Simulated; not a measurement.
(Si)7/(ZnS)7 zinc blende (110) superlattice on Si -1.0%, space group Pmm2.

The geometry comes from a PBE relaxation.

```
CELL_PARAMETERS angstrom
      3.83035     0.00000     0.00000
      0.00000     5.41268     0.00000
      0.00000     0.00000    27.18025
ATOMIC_POSITIONS crystal
  Si 0.00000 0.98110 0.00164
  Si 0.50000 0.22993 0.99991
  Si 0.50000 0.46170 0.07275
  Si 0.00000 0.71328 0.07099
  Si 0.00000 0.96364 0.14295
  Si 0.50000 0.21546 0.14388
  Si 0.50000 0.46320 0.21495
  Si 0.00000 0.71518 0.21495
  Si 0.00000 0.96364 0.28695
  Si 0.50000 0.21546 0.28602
  Si 0.50000 0.46170 0.35715
  Si 0.00000 0.71328 0.35891
  Si 0.00000 0.98110 0.42826
  Si 0.50000 0.22993 0.42998
  Zn 0.50000 0.50402 0.49767
  S  0.00000 0.77690 0.50087
  Zn 0.00000 0.04002 0.57238
  S  0.50000 0.28862 0.57364
  Zn 0.50000 0.53665 0.64426
  S  0.00000 0.78805 0.64336
  Zn 0.00000 0.03574 0.71495
  S  0.50000 0.28710 0.71495
  Zn 0.50000 0.53665 0.78564
  S  0.00000 0.78805 0.78653
  Zn 0.00000 0.04002 0.85752
  S  0.50000 0.28862 0.85626
  Zn 0.50000 0.50402 0.93223
  S  0.00000 0.77690 0.92903
```

All values below come from HSE06 (plane waves to 420 eV, PAW). Scalar-relativistic, without spin–orbit coupling. Its k-point mesh 5×3×1, Fermi–Dirac width 0.01 eV. HSE06 ran on meshes of its own (5×3×1); its edges and gaps are taken over the mesh and over extra points off it, mostly where PBE has its edges.

Problem. List the levels next to the gap at (0.000, 0.000, 0.500) of this cell's own (folded) zone, from the top of the valence band (the table ends after a fixed count of bands, which can cut a degenerate set).

Solution. 
```json
[
 {"band": "v4", "E − E_v (eV)": "-0.503"},
 {"band": "v3", "E − E_v (eV)": "-0.221"},
 {"band": "v2", "E − E_v (eV)": "-0.151"},
 {"band": "v1", "E − E_v (eV)": "0.000"},
 {"band": "c1", "E − E_v (eV)": "1.479"},
 {"band": "c2", "E − E_v (eV)": "1.699"},
 {"band": "c3", "E − E_v (eV)": "1.783"},
 {"band": "c4", "E − E_v (eV)": "2.089"}
]
```
